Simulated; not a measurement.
**A computed series for CdS: thickness series**

The reference is CdS in the zinc blende structure (space group F-43m, No. 216; a = 5.927 Å). Axes: x, y, z lie along the cube axes.

Free-standing slabs (2 atom(s) a layer) normal to [110] with 15 Å of vacuum; in-plane cell held at bulk.

The values are results of an electronic-structure code, PBE, PAW, cutoff 420 eV, without spin-orbit coupling, earlier PAW set, not measurements.

Candidates:
(a) 2 layers
(b) 6 layers
(c) 3 layers

Notes on the quantities. excess energy per area of both faces: slab less bulk energy over the cell's area: twice a surface energy.

Task: Order them by excess energy per area of both faces, lowest first.

Result: (a) 2 layers (0.57 J/m²), (b) 6 layers (0.70 J/m²), (c) 3 layers (0.76 J/m²)

The excess energy carries the mismatch between the slab's and the bulk's meshes. No phonon test of stability was made.
